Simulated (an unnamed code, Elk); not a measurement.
An unnamed-code input for a self-consistent single point of WS2 (P-6m2, 3 atoms in the cell) (DFT, LDA (PW92), plane waves, PAW files made with PBE):

Unnamed-code input:
```yaml
crystal:
  lattice:
    - [3.153913, 0.000000, 0.000000]
    - [-1.576957, 2.731369, 0.000000]
    - [0.000000, 0.000000, 16.792940]
  atoms:
    - { symbol: W, position: [0.000000, 0.000000, 0.000000] }
    - { symbol: S, position: [0.333333, 0.666667, 0.908000] }
    - { symbol: S, position: [0.333333, 0.666667, 0.092000] }
kpoints:
  mp_grid: { grid: [6, 6, 1] }
hamiltonian:
  xc: lda
  pseudopotentials: { paw: { folder: ./paw }, kind: paw }
scf:
  occupations: { method: fixed }
output:
  forces: true
  eigenvalues: true
  stress: true
```

**Question.** Write the same calculation as an input for Elk.

**Answer.** This is the input that was run for the self-consistent ground state; spellings and numerical settings could be chosen otherwise. It leaves out the forces and stress that the unnamed-code input also asks for: in Elk, forces need `tforce` set to true, and the stress is a separate task (440).

```
tasks
  0

rmtscf
  0.85

stype
  0

swidth
  0.0001

maxscl
  100

avec
    5.9600320317    0.0000004166    0.0000000000
   -2.9800163766    5.1615389385    0.0000000000
    0.0000000000    0.0000000000   31.7340574273

atoms
  2
  'W.in'
  1
  0.0000000000  0.0000000000  0.0000000000    0.0 0.0 0.0
  'S.in'
  2
  0.3333333333  0.6666666667  0.9080000000    0.0 0.0 0.0
  0.3333333333  0.6666666667  0.0920000000    0.0 0.0 0.0

ngridk
  6 6 1
```

Basis settings and potentials, where a program has them, do not carry over. This input uses DFT, LDA (PW92), all-electron FP-LAPW, Elk's shipped species files, default APW+lo basis. LDA parametrisations can differ slightly between programs.

The starting cell comes from a database of computed structures (which also holds hypothetical and non-ambient phases and stackings), without a prior relaxation at this level. Its lattice was rescaled by a random factor within 2.5 % of one.
